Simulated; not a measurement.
Take Ni in the fcc (Cu type) structure (space group Fm-3m, No. 225; ferromagnetic) as the base.

```
Ni
1.0
    0.00000     1.73140     1.73140
    1.73140     0.00000     1.73140
    1.73140     1.73140     0.00000
Ni
1
Direct
  0.00000   0.00000   0.00000
```

The other end (x = 1) is Fe in the fcc (Cu type) structure (space group Fm-3m, No. 225; non-magnetic): 9.87 Å³/atom, gap zero; this end may not be an ambient phase.

The values are results of PBEsol, spin-orbit coupling left out, not measurements.

Base values:

```
Quantity              Result
-------------------  -------
Largest site moment  0.65 μB
```

Modification: a fraction x = 0.25 of the Ni sites is given to Fe, ordered in a cell of 4 atoms (starting symmetry I4/mmm) and fully relaxed.

Starting cell:

```yaml
crystal:
  lattice:
    - [0.00000, -3.44857, 0.00000]
    - [0.00000, 0.00000, -3.44857]
    - [3.44857, 1.72428, 1.72428]
  atoms:
    - { symbol: Ni, position: [0.00000, 0.00000, 0.00000] }
    - { symbol: Fe, position: [0.50000, 0.50000, 0.00000] }
    - { symbol: Ni, position: [0.75000, 0.25000, 0.50000] }
    - { symbol: Ni, position: [0.25000, 0.75000, 0.50000] }
```

What happens to the largest site moment?

The largest site moment increases by 2.10 μB (0.65 μB → 2.75 μB).

What happens to the mixing energy?

The mixing energy comes out as -0.08 eV/atom (to 0.01 eV only: unlike meshes or grids).

Other magnetic orders, which the real material may have, were not ruled out. Each cell is one ordered arrangement of few atoms, which overstates ordering effects compared with a random alloy. No phonon test of stability was made. Seeded moments were not kept for Ni → Fe. Spin-polarised in the final run: FeNi3 and base; the other runs are not. This is not the structure that Fe has at room temperature and ambient pressure.
